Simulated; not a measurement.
## A short convergence ladder for PbI₂ (P6_3mc, 6 atoms in the cell)

```
PbI2
1.0
    4.64093     0.00000     0.00000
   -2.32046     4.01916     0.00000
    0.00000     0.00000    14.62399
Pb I
2 4
Direct
  0.66667   0.33333   0.50010
  0.33333   0.66667   0.00010
  0.66667   0.33333   0.87135
  0.33333   0.66667   0.37135
  0.00000   0.00000   0.12855
  0.00000   0.00000   0.62855
```

Base method: LDA (PW92), default PAW files made with PBE (plane waves).

Base settings: basis.ecutwfc = 30.9 Ry; kpoints.mp_grid.grid = 5 5 1; hamiltonian.xc = lda; hamiltonian.pseudopotentials = {kind: paw} (the program's default PAW files); scf.occupations.method = fermi_dirac; scf.occupations.width = 0.0015 Ry.

Core times come from one kind of shared machine, to one figure; runs under 30 s give none.

**Zone-centre phonons against the cutoff**

In this ladder: scf.occupations.method = fixed; scf.occupations.width = default; phonons.method = dfpt; phonons.dielectric = true; phonons.rigid_motions = translations.

The mesh stays at the base's, so the ladder's end is converged at best in this setting alone.

Frequencies are those of the unrelaxed cell, without the LO-TO term of polar crystals.

Only quantities that move along the ladder and can be compared are tabulated.

ε∞ and Born charges come from denser meshes that the program picks itself.

| basis.ecutwfc | highest zone-centre frequency (cm⁻¹) | lowest optical frequency (cm⁻¹) | largest Born charge (mean of the diagonal) (e) | mean ε∞ | core time / last (rough) |
|---|---|---|---|---|---|
| 15.4 Ry | 122.8 | 3.0 | 3.079 | 5.705 | 0.9 |
| 21.7 Ry | 110.5 | 5.2 | 3.219 | 5.778 | 0.7 |
| 26.1 Ry | 111.4 | 4.9 | 3.220 | 5.773 | 0.8 |
| 30.9 Ry | 111.4 | 5.0 | 3.220 | 5.772 | 1 |

Coarsest basis.ecutwfc that holds the highest zone-centre frequency within 10 cm⁻¹ of the last step, with all finer ones: 21.7 Ry; the step before is off by 11 cm⁻¹.

Coarsest basis.ecutwfc that holds the mean ε∞ within 0.01 of the last step, with all finer ones: 21.7 Ry; the step before is off by 0.067.

Coarsest basis.ecutwfc that holds the largest Born charge (mean of the diagonal) within 0.05 e of the last step, with all finer ones: 21.7 Ry; the step before is off by 0.14 e.

On the base run: the starting cell comes from a database of computed structures (which also holds hypothetical and non-ambient phases and stackings), without a prior relaxation at this level. Its lattice was rescaled by up to half a per cent.

Keys are those of the program.
